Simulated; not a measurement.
Results of LDA (plane waves, PAW) for cubic perovskite TlCdF3.

Settings: plane-wave cutoff 520 eV, 8×8×8 k mesh, Fermi–Dirac smearing 0.01 eV, scalar-relativistic PAW data made under PBE.

Cell (measured lattice):

```cif
data_CdF3Tl
_chemical_formula_sum 'Tl1 Cd1 F3'
_space_group_name_H-M_alt 'P 1'
_space_group_IT_number 1
_cell_length_a 4.40000
_cell_length_b 4.40000
_cell_length_c 4.40000
_cell_angle_alpha 90.000
_cell_angle_beta 90.000
_cell_angle_gamma 90.000
loop_
_space_group_symop_operation_xyz
  'x, y, z'
loop_
_atom_site_label
_atom_site_type_symbol
_atom_site_fract_x
_atom_site_fract_y
_atom_site_fract_z
_atom_site_occupancy
Tl1 Tl 0.00000 0.00000 0.00000 1
Cd1 Cd 0.50000 0.50000 0.50000 1
F1 F 0.50000 0.00000 0.50000 1
F2 F 0.00000 0.50000 0.50000 1
F3 F 0.50000 0.50000 0.00000 1
```

Question: Estimate the band gap, smallest direct gap on the k points sampled and Γ–Γ gap that the calculation returns.

Answer: 
- band gap = 3.58 eV
- smallest direct gap on the k points sampled = 4.07 eV
- Γ–Γ gap = 6.27 eV

Note: cell and atoms aren't relaxed at this level (pressure -3.8 GPa).

Spin–orbit coupling is not included; with these elements it can move the gap by several tenths of an eV or more.

Static lattice: no zero-point or thermal effects.
